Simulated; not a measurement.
# The (11-21) surface of bulk hexagonal BN (AA') in its 1x1 cell (cut with top plane B + N, bottom plane B + N), outermost plane spacing 0.62 Å in the ideal cut

Computed with PBE with D3(BJ) dispersion (plane waves to 420 eV, PAW).

Model: 38-atom slab, B19N19, 11.1 Å thick at the start, 6x4x1 mesh, Fermi-Dirac 0.025 eV, dipole correction, all atoms relaxed; held to the start's symmetry, so lower structures may exist; no spin, no spin-orbit, no U.

```yaml
surface energy (mean of both faces): 3.82 J/m^2
surface_energy_before_relaxation: 5.23 J/m²
ionisation potential (bulk valence edge below the top vacuum level): 7.58 eV
electron affinity (the ionisation potential less the bulk band gap): 3.35 eV
gap_of_the_slab_on_its_k_mesh: 3.83 eV
highest_filled_level_below_the_top_vacuum_level: 7.23 eV
energy_released_by_relaxation: 5.13 eV
cost: very roughly 10 core-minutes
```
